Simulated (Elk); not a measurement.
Elk run on Al2Pd (P1, 3 atoms in the cell): self-consistent single point.

Computed with Elk with PBEsol, all-electron FP-LAPW, Elk's shipped species files, default APW+lo basis.

The change in words: atoms moved at random. Reference geometry:
```yaml
crystal:
  lattice:
    - [0.00000, 2.94954, 2.94954]
    - [2.94954, 0.00000, 2.94954]
    - [2.94954, 2.94954, 0.00000]
  atoms:
    - { symbol: Al, position: [0.25000, 0.25000, 0.25000] }
    - { symbol: Al, position: [0.75000, 0.75000, 0.75000] }
    - { symbol: Pd, position: [0.00000, 0.00000, 0.00000] }
```

Reference input (self-consistent single point, DFT, PBEsol, all-electron FP-LAPW, Elk's shipped species files, default APW+lo basis): xctype = 22; rgkmax = 7; stype = 0; swidth = 0.00499791 Ha; ngridk = 7 7 7; rmtscf = 0.94. This run's input differs from it in these lines:

```diff
@@ -33,7 +33,7 @@
   2   : natoms; atposl, bfcmt below
-  0.2500000000  0.2500000000  0.2500000000    0.0 0.0 0.0
-  0.7500000000  0.7500000000  0.7500000000    0.0 0.0 0.0
+  0.2347670000  0.2652850000  0.2421000000    0.0 0.0 0.0
+  0.7639790000  0.7486280000  0.7535250000    0.0 0.0 0.0
   'Pd.in'   : spfname
   1   : natoms; atposl, bfcmt below
-  0.0000000000  0.0000000000  0.0000000000    0.0 0.0 0.0
+  0.0012530000  -0.0139130000  0.0043750000    0.0 0.0 0.0
```

Output (repeated stretches shortened):

```
│ Self-consistent loop started │
│ Loop number : 1 │
 total energy                :     -5494.41956812
│ Loop number : 2 │
 total energy                :     -5496.42612743
RMS change in Kohn-Sham potential (target) :   0.7888333111     (  0.1000000000E-05)
Absolute change in total energy (target)   :    2.006559313     (  0.1000000000E-03)
│ Loop number : 3 │
 total energy                :     -5496.17529915
RMS change in Kohn-Sham potential (target) :   0.7823758320     (  0.1000000000E-05)
Absolute change in total energy (target)   :   0.2508115495     (  0.1000000000E-03)
│ Loop number : 4 │
   [... lines left out ...]
Absolute change in total energy (target)   :   0.1442046898E-02 (  0.1000000000E-03)
│ Loop number : 15 │
 total energy                :     -5529.47325567
RMS change in Kohn-Sham potential (target) :   0.2253821253E-06 (  0.1000000000E-05)
Absolute change in total energy (target)   :   0.2056314652E-03 (  0.1000000000E-03)
│ Loop number : 16 │
 total energy                :     -5529.47324300
RMS change in Kohn-Sham potential (target) :   0.1069934352E-06 (  0.1000000000E-05)
Absolute change in total energy (target)   :   0.3874071626E-04 (  0.1000000000E-03)
Convergence targets achieved

│ Loop number : 17 │

Energies :
 Fermi                       :     0.250631492096
 total energy                :     -5529.47323137

Density of states at Fermi energy :    54.77591996
 (states/Hartree/unit cell)

Estimated indirect band gap :   0.5171071731E-03
 from k-point    210 to k-point    110
Estimated direct band gap   :   0.6395221237E-02
 at k-point    101

Charges :
 core                        :    36.00000000
 valence                     :    36.00000000
 interstitial                :    5.062178496
 muffin-tins (core leakage)
  species :    1 (Al)
   atom    1                 :    10.98405761     (  0.9555069519E-03)
   atom    2                 :    10.98313522     (  0.9552906912E-03)
  species :    2 (Pd)
   atom    1                 :    44.97062868     (  0.1757545576E-07)
 total in muffin-tins        :    66.93782150
 total calculated charge     :    71.99423014
 total charge                :    72.00000000
 error                       :   0.5769857183E-02

│ Self-consistent loop stopped │
```

The run converged in 17 iterations. The count includes the last loop, which Elk runs after its targets are met. Against the reference run the total energy goes up by 16.4 meV/atom.

The starting cell comes from a database of computed structures (which also holds hypothetical and non-ambient phases and stackings), without a prior relaxation at this level. For this run, on top of that: atoms moved at random. Spin polarisation is off. Values depend on the basis (sphere radii, cutoffs, local orbitals), which need not be converged. The log's line on a gap gives a spacing of levels on this mesh, which the program prints for metals too.

Cost on one core of a shared machine: roughly 4 min.
